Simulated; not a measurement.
Stackings of Hf-slab on MoSe2

Shifts are of the upper layer in fractions of its own cell; each row is held in its registry by symmetry or ends near it. The vacuum step is the top level less the bottom one. Sheets (MoSe2 trigonal-prismatic (1H); layers strained to one cell).

Levels used, each named beside its values: PBE+D3(BJ) (plane waves to 420 eV, PAW); PBE (plane waves to 420 eV, PAW); r2SCAN (plane waves to 500 eV, PAW). Geometries and values that name no level are of the first. Scalar-relativistic, without spin–orbit coupling; the runs are not spin-polarised. A dipole correction is on.

```
registry and contact                                                                        space group  spacing (Å)  energy over the lowest (meV/Å²)  vacuum step (eV)
------------------------------------------------------------------------------------------  -----------  -----------  -------------------------------  ----------------
antiparallel, shifted by (1/3,2/3), started at 2.9 Å; facing atoms over hollows or bridges         P3m1         2.24                             42.3             -0.14
antiparallel, shifted by (2/3,1/3), started at 2.9 Å; facing atoms over hollows or bridges         P3m1            …                                …             +0.04
parallel, no shift, started at 2.9 Å; facing atoms over hollows or bridges                         P3m1         2.00                              0.0             +0.07
parallel, shifted by (1/3,2/3), started at 2.9 Å; facing Hf atop Se                                P3m1         2.75                             47.0             -0.14
parallel, shifted by (2/3,1/3), started at 2.9 Å; facing atoms over hollows or bridges             P3m1         2.16                             43.3             -0.16
```

Task: Complete the blanks.

Result: 
- antiparallel, shifted by (2/3,1/3), started at 2.9 Å; facing atoms over hollows or bridges, spacing (Å): 1.93
- antiparallel, shifted by (2/3,1/3), started at 2.9 Å; facing atoms over hollows or bridges, energy over the lowest (meV/Å²): 4.4
